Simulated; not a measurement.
One structure in several materials: (110) film, 6 layers, bare, biaxial strain -1.5 %. Model cells with vacuum, each cut from its own PBE crystal and relaxed in the symmetry of the start; in-plane lattice held, smallest surface cell. Spin was allowed only where a name says so.

Candidates: AlAs (zinc blende); AlP (zinc blende); ZnTe (zinc blende); AlSb (zinc blende). No spin-orbit coupling.

Problem. Put the candidates in order of gap, lowest first, for PBE.

Solution. AlSb (zinc blende) (0.59 eV), AlAs (zinc blende) (0.95 eV), AlP (zinc blende) (1.2 eV), ZnTe (zinc blende) (1.6 eV)
